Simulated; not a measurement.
Take BiFeO$_{3}$ (space group P4mm, No. 99; a = 3.697 Å, c = 4.800 Å; ferromagnetic; a cell from a computed database, its experimental status unchecked) as the base.

The values are results of PBEsol/PAW, without spin-orbit coupling, not measurements.

Before the change:

| Property | Value |
|---|---|
| c/a ratio | 1.298 |
| Volume per atom | 13.12 Å³ |
| Largest site moment | 3.38 μB |

Perturbation: cell and atoms relaxed at a pressure of 0.7 GPa.

Problem. How does this affect the c/a ratio?

Solution. The c/a ratio decreases by 0.007 to 1.291.

Problem. What happens to the volume per atom?

Solution. The volume per atom falls by 0.13 Å³ to 12.99 Å³.

Problem. What does the calculation give for the largest site moment after the change?

Solution. The largest site moment is nearly the same: 3.35 μB after the change, against 3.38 μB before.

Load acts through the strain it causes; cell and atoms are relaxed under it. No phonon test of stability was made. No Hubbard U is applied and the magnetic state is the run's own (BiFeO3 ferromagnetic); this state is metallic, whereas real BiFeO3 is a rhombohedral antiferromagnetic insulator. Other magnetic orders, which need larger cells, were not tried and can change the cell shape, volume and moments. No dispersion term is included in the PBEsol runs.
